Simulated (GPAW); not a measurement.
Worked example: relaxation of cell and atoms of BaF2 (Fm-3m, 3 atoms in the cell) in GPAW.

Method: PBE, GPAW PAW datasets PBE (gpaw-data 1.0.1) (plane waves; GPAW 25.7.0).

```
CELL_PARAMETERS angstrom
      0.00000     3.10000     3.10000
      3.10000     0.00000     3.10000
      3.10000     3.10000     0.00000
ATOMIC_POSITIONS crystal
  Ba 0.00000 0.00000 0.00000
  F  0.25000 0.25000 0.25000
  F  0.75000 0.75000 0.75000
```

Reference input (self-consistent single point, DFT PBE, plane waves, GPAW PAW datasets PBE (gpaw-data 1.0.1)): mode = pw; ecut = 950 eV; xc = PBE; kpts = 6 6 6; mesh shift (steps) = 0 0 0; occupations.name = fermi-dirac; occupations.width = 0.01 eV; nbands = -6; convergence.density = 1e-05 e/electron; convergence.energy = 1e-05 eV/electron; convergence.bands = -4; symmetry.symmorphic = false. This run's input differs from it in these lines:

```diff
@@ -1,2 +1,4 @@
 from ase import Atoms
+from ase.filters import FrechetCellFilter
+from ase.optimize import BFGS
 from ase.units import GPa
@@ -24,2 +26,10 @@
 
+target = FrechetCellFilter(atoms)
+
+opt = BFGS(target, logfile='-')
+converged = opt.run(fmax=0.05, steps=40)
+print('Relaxation converged:', converged)
+print('Cell:', atoms.cell.cellpar().round(4))
+print(atoms.get_scaled_positions().round(5))
+
 energy = atoms.get_potential_energy()
```

Log, with long lists cut:

```
     iter     time        total  log10-change:
                         energy   eigst   dens
iter:   1 --:--:--   -18.044573   +1.77
iter:   2 --:--:--   -17.798704   +0.41  -1.14
iter:   3 --:--:--   -17.124171   +0.04  -1.19
iter:   4 --:--:--   -17.121558   -0.68  -1.41
iter:   5 --:--:--   -17.191092   -1.22  -1.49
iter:   6 --:--:--   -17.172483   -2.16  -2.00
iter:   7 --:--:--   -17.156469   -2.29  -2.10
iter:   8 --:--:--   -17.149282   -2.40  -2.29
iter:   9 --:--:--   -17.148521   -2.80  -2.66
iter:  10 --:--:--   -17.148555   -4.17  -3.18
iter:  11 --:--:--   -17.148569c  -4.18  -3.18
   [... lines left out ...]
iter:  27 --:--:--   -17.148572c  -8.78c -4.76
iter:  28 --:--:--   -17.148572c  -8.23c -4.81
iter:  29 --:--:--   -17.148572c -10.06c -4.83
iter:  30 --:--:--   -17.148572c  -8.77c -4.83
iter:  31 --:--:--   -17.148572c  -6.81  -4.85
iter:  32 --:--:--   -17.148572c  -9.12c -4.85
iter:  33 --:--:--   -17.148572c  -7.51c -4.88
iter:  34 --:--:--   -17.148572c  -6.91  -4.66
iter:  35 --:--:--   -17.148572c  -8.80c -5.00
iter:  36 --:--:--   -17.148572c  -7.95c -4.99
iter:  37 --:--:--   -17.148572c  -6.99  -5.01c
iter:  38 --:--:--   -17.148572c  -7.93c -4.82
iter:  39 --:--:--   -17.148572c  -8.29c -5.32c
Converged after 39 iterations.

Dipole moment: (-0.000000, -0.000000, -0.000000) |e|*Ang

Energy contributions relative to reference atoms: (reference = -226706.004082)

Kinetic:        +20.682565
Potential:      -19.344144
External:        +0.000000
XC:             -18.463856
Entropy (-ST):   -0.000000
Local:           -0.023138
SIC:             +0.000000
--------------------------
Free energy:    -17.148572
Extrapolated:   -17.148572

Showing only first 2 kpts
 Kpt  Band  Eigenvalues  Occupancy
  0    10      1.76441    2.00000
  0    11      1.76441    2.00000
  0    12      8.63103    0.00000
  0    13     11.05351    0.00000

  1    10      1.79690    2.00000
  1    11      1.79691    2.00000
  1    12      9.39669    0.00000
  1    13     10.78555    0.00000

Fermi level: 3.79720

Gap: 6.800 eV
Transition (v -> c):
   [... lines left out ...]
Direct gap: 6.867 eV
Occupation numbers: Fermi-Dirac:
Atomic positions and initial magnetic moments
Free energy:    -17.150016
Fermi level: 3.77482
Gap: 6.790 eV
Direct gap: 6.856 eV
Occupation numbers: Fermi-Dirac:
Atomic positions and initial magnetic moments
Free energy:    -17.159513
   [... lines left out ...]

Forces in eV/Ang:
  0 Ba    0.00000   -0.00000    0.00000
  1 F    -0.00000   -0.00000   -0.00000
  2 F    -0.00000   -0.00000   -0.00000

BFGS:    2 --:--:--      -17.159513        0.004286
Relaxation converged: True
Cell: [ 4.4127  4.4127  4.4127 60.     60.     60.    ]
[[0.   0.   0.  ]
 [0.25 0.25 0.25]
 [0.75 0.75 0.75]]
Energy (eV): -17.159513
Stress (GPa, Voigt): [-0.0339 -0.0339 -0.0339  0.      0.     -0.    ]
```

The run converged. GPAW prints stress with tension positive. 

Summary of the result:
* **Free energy E − TS (from the program's reference atoms)**: -17.1595 eV
* **Top of the valence band (on the code's own zero)**: 1.68 eV
* **Gap on the k-point mesh**: 6.71 eV
* **Final cell**: a = b = c = 4.413 Å, α = β = γ = 60.00°
* **Final volume per atom**: 20.25 Å³
* **Relaxation steps**: 2

At such cutoffs GPAW's stress carries a finite-basis (Pulay) error, which enters relaxed cells too; its log prints stress with tension positive.

The starting cell has typed, rounded lattice constants, without a prior relaxation at this level. The relaxation keeps the symmetry of its start, so its end need not be a minimum.

Cost on one core of a shared machine: roughly 2 min.
